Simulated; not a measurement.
**A computed series for hypothetical diamond Y: response to strain**

The parent structure is Y in the diamond structure (space group Fd-3m, No. 227; a hypothetical phase, not in the database extracts checked; relaxed with 0.1 eV smearing).

```yaml
crystal:
  lattice:
    - [0.00000, 3.41575, 3.41575]
    - [3.41575, 0.00000, 3.41575]
    - [3.41575, 3.41575, 0.00000]
  atoms:
    - { symbol: Y, position: [0.25000, 0.25000, 0.25000] }
    - { symbol: Y, position: [0.00000, 0.00000, 0.00000] }
```

Cartesian axes are those of the cell as printed.

Strains are applied to the cell and any free atomic positions relax; under biaxial strain the out-of-plane vector relaxes too.

All numbers come from PBEsol, without spin-orbit coupling.

Notes on the quantities. energy relative to the base: free energy F; pressure: mean of the normal stresses, compression positive.

```csv
change,energy relative to the base,pressure,shortest interatomic distance,space group
base,0 meV/atom,0.0 GPa,2.958 Å,Fd-3m (No. 227)
"biaxial strain +1.86 %, plane normal [110], relaxed out of plane",-0.527 eV/atom,11.7 GPa,2.460 Å,Cmmm (No. 65)
"biaxial strain +2.05 %, plane normal [110], relaxed out of plane",–,11.3 GPa,2.465 Å,Cmmm (No. 65)
isotropic strain −1.46 %,+3.2 meV/atom,0.6 GPa,2.915 Å,Fd-3m (No. 227)
uniaxial strain ε_yy = −3.76 %,-3.7 meV/atom,0.5 GPa,2.922 Å,I4_1/amd (No. 141)
uniaxial strain ε_zz = +2.56 %,-1.5 meV/atom,-0.3 GPa,2.984 Å,I4_1/amd (No. 141)
```

A biaxial case was relaxed in a doubled cell and then solved in the primitive one. Whether these cells are dynamically stable was not tested. The final runs are not spin-polarised. Under biaxial strain +1.86 %, plane normal [110], relaxed out of plane, biaxial strain +2.05 %, plane normal [110], relaxed out of plane and uniaxial strain ε_yy = −3.76 % and more the cell ends below the base's energy or with stress of the wrong sign: the atoms slid into a distortion or the cell is elastically unstable, so the base is not a stable minimum at this level. Y has a high density of states at the Fermi level and may be magnetic at this level.
